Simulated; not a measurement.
Bond-angle distributions (per cent of the angles at each element, bins of 10°) of a relaxed model of amorphous Se₆₄ at 4.44 g/cm³. These are PBE-D3(BJ), scalar-relativistic without spin-orbit coupling, PAW (unnamed code default set, large-core Se) (plane waves to 420 eV) values and carry that method's errors.

It comes from a melt-quench run on a machine-learned potential (CHGNet), relaxed afterwards by DFT. The hot cell started wider than the set density and was brought back towards it in steps. It is the lowest in DFT energy of 4 quenches. It is a model cell: composition and starting density were chosen by hand, and all elements were melted together. The geometry includes D3(BJ) dispersion. Its density started from a set value of 4.43 and ended at 4.44 g/cm³. Cooling (nominally 18 K/ps over its main leg) ran many orders faster than in experiment, which tends to leave more defects and strain. Values belong to this one cell and scatter from quench to quench. Volume and shape were free in the relaxation.

Neighbours within Se-Se 2.66 Å count as bonded.

```
angle (°)  at Se
---------  -----
50-60          3
60-70          2
70-80          0
80-90         10
90-100        29
100-110       45
110-120       11
120-130        0
130-140        0
140-150        0
150-160        0
160-170        0
170-180        0
```

They go with these counts of neighbours within the cut-off: Se mean 2.0, most often 2.
